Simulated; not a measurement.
zinc blende InP, (001) cell, strained to InP -2.0% (held in plane at the lattice of InP strained by -2 %): strain -1.97 and -1.97 % in plane, +2.05 % along the normal after relaxing.

```xyz
4
Lattice="4.1305 0.0000 0.0000 0.0000 4.1305 0.0000 0.0000 0.0000 6.0812" Properties=species:S:1:pos:R:3 pbc="T T T"
In     0.0000     0.0000     0.0000
P      2.0652     0.0000     1.5203
In     2.0652     2.0652     3.0406
P      0.0000     2.0652     4.5609
```

Values marked by level come from PBE (plane waves to 420 eV, PAW); r2SCAN (plane waves to 500 eV, PAW); PBE with spin-orbit coupling (plane waves to 420 eV, PAW); HSE06 (plane waves to 420 eV, PAW); HSE06 with spin-orbit coupling (plane waves to 420 eV, PAW). Geometries and values that name no level are of the first. Values not marked SOC have no spin–orbit coupling; PBE gaps are too small against experiment. Its k-point mesh 8×8×5, Fermi–Dirac width 0.01 eV. HSE06 ran on meshes of its own (5×5×3, 4×4×3); its edges and gaps are taken over the mesh and over extra points off it, mostly where PBE has its edges.

All levels ran on one geometry.

```csv
level,mesh,gap (eV),valence edge over the mean potential (eV),conduction edge (eV)
PBE,8×8×5,0.48,3.45,3.93
r2SCAN,8×8×5,0.91,3.28,4.19
HSE06,5×5×3,1.24,3.04,4.28
PBE+SOC,8×8×5,0.45,3.48,3.93
HSE06+SOC,4×4×3,1.22,3.08,4.29
```
